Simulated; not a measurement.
What uniaxial strain ε_xx = +4.31 % does to Ti

The parent structure is Ti in the hcp (Mg type) structure (space group P6_3/mmc, No. 194; a = 2.940 Å, c = 4.654 Å; relaxed with 0.1 eV smearing). Axes: x lies along a and z along c of the hexagonal cell.

It is then changed as follows: uniaxial strain ε_xx = +4.31 %, all other strain components held at zero; the atoms relax in the strained cell.

The values are results of PBE/PAW, spin-orbit coupling left out, not measurements. k-mesh 23×23×13 (Γ-centred); smearing 0.1 eV (Fermi–Dirac).

```json
[
 {"quantity": "volume per atom", "base": "17.42 Å³", "changed": "18.17 Å³", "shift": "+0.75 Å³"},
 {"quantity": "space group", "base": "P6_3/mmc (No. 194)", "changed": "Cmcm (No. 63)", "shift": "–"},
 {"quantity": "shortest interatomic distance", "base": "2.880 Å", "changed": "2.890 Å", "shift": "+0.010 Å"},
 {"quantity": "energy relative to the base (free energy F)", "base": "0 meV/atom", "changed": "+15 meV/atom", "shift": "+15 meV/atom"},
 {"quantity": "pressure (mean of the normal stresses, compression positive)", "base": "0.0 GPa", "changed": "-4.3 GPa", "shift": "-4.3 GPa"},
 {"quantity": "band gap", "base": "zero", "changed": "zero", "shift": "–"},
 {"quantity": "largest internal atomic displacement", "base": "–", "changed": "0.041 Å", "shift": "–"},
 {"quantity": "stress (xx, yy, zz, yz, xz, xy; compression positive)", "base": "–", "changed": "(-5.9, -3.8, -3.3, 0.0, 0.0, 0.0) GPa", "shift": "–"}
]
```

Stability against distortions was not tested. All final runs are without spin polarisation.
